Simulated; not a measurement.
The starting structures come from a database of crystals and need not be the phases stable at ambient conditions.

The first run of each system starts from parallel moments on all its atoms from V to Ni; any other order comes from its own run or couplings.

Data:

```yaml
crystal:
  lattice:
    - [-2.99283, 0.00000, 0.00000]
    - [-1.49642, -2.59187, 0.00000]
    - [1.49642, -0.86395, 12.37246]
  atoms:
    - { symbol: Cr, position: [0.50000, 0.75000, 0.75000] }
    - { symbol: Ag, position: [0.00000, 0.00000, 0.00000] }
    - { symbol: O, position: [0.88694, 0.55653, 0.33041] }
    - { symbol: O, position: [0.11306, 0.94347, 0.16959] }
    - { symbol: Cr, position: [0.50000, 0.25000, 0.25000] }
    - { symbol: Ag, position: [0.00000, 0.50000, 0.50000] }
    - { symbol: O, position: [0.88694, 0.05653, 0.83041] }
    - { symbol: O, position: [0.11306, 0.44347, 0.66959] }
```

Space group of this cell: R-3m. The cell is taken as given; by PBEsol+U its mean pressure is -1.3 GPa.

Signs of the converged moments (0: under 0.4 μB), in the order of the atoms: + 0 0 0 − 0 0 0.

Imposed collinear antiferromagnetic (compensated) reference state. Couplings at constrained moments on a 10×10×10 mesh, U_eff Cr 3.70 eV. Fermi-Dirac width 0.05 eV. Tables hold the largest couplings alone.

Convention: E = −Σ J_ij e_i·e_j over ordered pairs i ≠ j of unit vectors, so each pair counts twice and J > 0 favours parallel moments.

State the site moments and the largest exchange couplings according to PBEsol+U.

Moments (μB, in spheres of 0.41 times each site's shortest bond): Cr1 2.49, Cr5 -2.49.

| site | partner | distance (Å) | neighbours | J (meV) |
|---|---|---|---|---|
| Cr1 | Cr1 | 2.99 | 6 | 1.69 |
| Cr5 | Cr5 | 2.99 | 6 | 1.69 |
| Cr1 | Cr1 | 5.18 | 6 | 0.09 |
| Cr5 | Cr5 | 5.18 | 6 | 0.09 |
| Cr1 | Cr1 | 5.99 | 6 | -0.16 |
| Cr5 | Cr5 | 5.99 | 6 | -0.16 |
| Cr1 | Cr5 | 6.42 | 6 | -0.15 |
| Cr1 | Cr5 | 7.09 | 6 | -0.06 |
| Cr1 | Cr5 | 7.69 | 12 | -0.05 |

What do the couplings say of this order and of its ordering temperature?

The imposed order is stable against small rotations, though it was not shown to be the lowest; its couplings give 59 K (Tyablikov) and 89 K (mean field) for classical moments.
